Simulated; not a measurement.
Consider the energy of one form of LiF over another. The value is E(A) − E(B), in meV per atom.

A: LiF (P6₃/mmc), 4 atoms in the cell; this is a structure built by hand that this text hasn't matched to a measured one, k-point mesh 12×12×8 on the run's own vectors.
```
CELL_PARAMETERS angstrom
      3.32832     0.00000     0.00000
     -1.66416     2.88241     0.00000
      0.00000     0.00000     4.09793
ATOMIC_POSITIONS crystal
  Li 0.33333 0.66667 0.75000
  F  0.66667 0.33333 0.75000
  F  0.33333 0.66667 0.25000
  Li 0.66667 0.33333 0.25000
```

B: LiF (rock salt, Fm-3m), 2 atoms in the cell, k-point mesh 14×14×14 on the run's own vectors.
```
CELL_PARAMETERS angstrom
      0.00000     2.03359     2.03359
      2.03359     0.00000     2.03359
      2.03359     2.03359     0.00000
ATOMIC_POSITIONS crystal
  Li 0.00000 0.00000 0.00000
  F  0.50000 0.50000 0.50000
```

All numbers come from an electronic-structure code, plane waves with PAW, the program's default PAW set, cutoff 420 eV. The structures are at rest with PBE; other levels are single points on them. HSE06 runs on coarser k-point meshes, mended by the PBE difference between the two meshes. Neutral cells; Fermi-Dirac smearing of at most 0.05 eV in the solids, energies taken to zero width. The lattices are those relaxed with PBE, so at other levels the solids can be strained, which adds to the spread. A dispersion term (D3(BJ), or D4 for r2SCAN) was computed beside these levels and is taken off wherever the name lacks it. Static lattices, no vibrational contributions.

Give the value at the level PBE.

-2 meV/atom for A less B, too close to call.

List the value at the remaining levels and say how far they part.


```csv
Method,value (meV/atom),less PBE
HSE06,3,5
```

The levels span 5 meV/atom, from PBE (-2) to HSE06 (3).
